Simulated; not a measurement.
Consider Ta in the bcc (W type) structure (space group Im-3m, No. 229; a = 3.320 Å; relaxed with 0.1 eV smearing). Axes: x, y, z lie along the cube axes.

All numbers come from an electronic-structure code, PBE, PAW, cutoff 420 eV, no spin-orbit coupling.

Before the change:

```
Quantity           Result
---------------  --------
Pressure          0.0 GPa
Volume per atom  18.30 Å³
```

Modification: biaxial strain −2.00 %, plane normal [001], relaxed out of plane (Cartesian); in-plane vectors clamped, the third vector and the atoms free.

Q: What happens to the pressure and volume per atom?

A: The pressure (mean of the normal stresses, compression positive) goes from zero to 3.3 GPa; the volume per atom falls by 0.28 Å³, from 18.30 Å³ to 18.02 Å³.

Whether these cells are dynamically stable was not tested. The final runs are not spin-polarised.
